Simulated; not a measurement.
The reference is HfO₂ in the fluorite structure (space group Fm-3m, No. 225).

```yaml
crystal:
  lattice:
    - [0.00000, 2.54878, 2.54878]
    - [2.54878, 0.00000, 2.54878]
    - [2.54878, 2.54878, 0.00000]
  atoms:
    - { symbol: Hf, position: [0.00000, 0.00000, 0.00000] }
    - { symbol: O, position: [0.25000, 0.25000, 0.25000] }
    - { symbol: O, position: [0.75000, 0.75000, 0.75000] }
```

Cartesian axes are those of the cell as printed.

Computed with PBE, no spin-orbit coupling.

Modification: the cell is compressed by 1.50 % along z with no lateral relaxation; the atoms relax in the strained cell.

### Question
Predict the stress tensor and what it implies for the stiffness.

### Answer
Stress of the strained cell less that of the base (GPa, compression positive):
```
   1.54    0.00    0.00
   0.00    1.54    0.00
   0.00    0.00    8.46
```

Then −Δσ_ii/ε with ε = -0.0150 gives secant stiffness values (nonlinear terms included at this strain): C33 ≈ 564 GPa, C13 ≈ 102 GPa and C23 ≈ 102 GPa.

As a check, the harmonic strain energy −½ V₀ Δσ:ε is 4.4 meV/atom; the computed energy rise is 4.3 meV/atom.

Whether these cells are dynamically stable was not tested. This is not the structure that HfO2 has at room temperature and ambient pressure.
